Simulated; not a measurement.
A 107-atom cell of Al vacancy + Os on the Al site in fcc Al, charge 0, off equilibrium (a step of a relaxation). Calculation: PBE, PAW (plane waves to 420 eV). 4×4×4 shifted k-points, no spin polarisation. The relaxation began from host sites. No random moves were made, so the site's symmetry is held.

```
107
Lattice="12.126 0.000 0.000 0.000 12.126 0.000 0.000 0.000 12.126" Properties=species:S:1:pos:R:3 pbc="T T T"
Os     0.000     2.021     2.021
Al     2.021     0.000     2.021
Al     2.021     2.021     0.000
Al     0.000     0.000     4.042
Al     0.000     2.021     6.063
Al     2.021     0.000     6.063
Al     2.021     2.021     4.042
Al     0.000     0.000     8.084
Al     0.000     2.021    10.105
Al     2.021     0.000    10.105
Al     2.021     2.021     8.084
Al     0.000     4.042     0.000
Al     0.000     6.063     2.021
Al     2.021     4.042     2.021
Al     2.021     6.063     0.000
Al     0.000     4.042     4.042
Al     0.000     6.063     6.063
Al     2.021     4.042     6.063
Al     2.021     6.063     4.042
Al     0.000     4.042     8.084
Al     0.000     6.063    10.105
Al     2.021     4.042    10.105
Al     2.021     6.063     8.084
Al     0.000     8.084     0.000
Al     0.000    10.105     2.021
Al     2.021     8.084     2.021
Al     2.021    10.105     0.000
Al     0.000     8.084     4.042
Al     0.000    10.105     6.063
Al     2.021     8.084     6.063
Al     2.021    10.105     4.042
Al     0.000     8.084     8.084
Al     0.000    10.105    10.105
Al     2.021     8.084    10.105
Al     2.021    10.105     8.084
Al     4.042     0.000     0.000
Al     4.042     2.021     2.021
Al     6.063     0.000     2.021
Al     6.063     2.021     0.000
Al     4.042     0.000     4.042
Al     4.042     2.021     6.063
Al     6.063     0.000     6.063
Al     6.063     2.021     4.042
Al     4.042     0.000     8.084
Al     4.042     2.021    10.105
Al     6.063     0.000    10.105
Al     6.063     2.021     8.084
Al     4.042     4.042     0.000
Al     4.042     6.063     2.021
Al     6.063     4.042     2.021
Al     6.063     6.063     0.000
Al     4.042     4.042     4.042
Al     4.042     6.063     6.063
Al     6.063     4.042     6.063
Al     6.063     6.063     4.042
Al     4.042     4.042     8.084
Al     4.042     6.063    10.105
Al     6.063     4.042    10.105
Al     6.063     6.063     8.084
Al     4.042     8.084     0.000
Al     4.042    10.105     2.021
Al     6.063     8.084     2.021
Al     6.063    10.105     0.000
Al     4.042     8.084     4.042
Al     4.042    10.105     6.063
Al     6.063     8.084     6.063
Al     6.063    10.105     4.042
Al     4.042     8.084     8.084
Al     4.042    10.105    10.105
Al     6.063     8.084    10.105
Al     6.063    10.105     8.084
Al     8.084     0.000     0.000
Al     8.084     2.021     2.021
Al    10.105     0.000     2.021
Al    10.105     2.021     0.000
Al     8.084     0.000     4.042
Al     8.084     2.021     6.063
Al    10.105     0.000     6.063
Al    10.105     2.021     4.042
Al     8.084     0.000     8.084
Al     8.084     2.021    10.105
Al    10.105     0.000    10.105
Al    10.105     2.021     8.084
Al     8.084     4.042     0.000
Al     8.084     6.063     2.021
Al    10.105     4.042     2.021
Al    10.105     6.063     0.000
Al     8.084     4.042     4.042
Al     8.084     6.063     6.063
Al    10.105     4.042     6.063
Al    10.105     6.063     4.042
Al     8.084     4.042     8.084
Al     8.084     6.063    10.105
Al    10.105     4.042    10.105
Al    10.105     6.063     8.084
Al     8.084     8.084     0.000
Al     8.084    10.105     2.021
Al    10.105     8.084     2.021
Al    10.105    10.105     0.000
Al     8.084     8.084     4.042
Al     8.084    10.105     6.063
Al    10.105     8.084     6.063
Al    10.105    10.105     4.042
Al     8.084     8.084     8.084
Al     8.084    10.105    10.105
Al    10.105     8.084    10.105
Al    10.105    10.105     8.084
```

Question: Which atoms (counted from 1) feel the largest forces, and how much energy is released by the end of this relaxation?

Answer: 
```tsv
atom	Fx	Fy	Fz	size (eV/Å)
Os1	0.00	0.64	0.64	0.90
Al2	-0.69	0.46	-0.24	0.86
Al3	-0.69	-0.24	0.46	0.86
Al75	0.69	-0.24	0.46	0.86
Al74	0.69	0.46	-0.24	0.86
Al16	0.00	-0.50	-0.50	0.70
```
Relaxation lowers the energy by 0.78 eV.
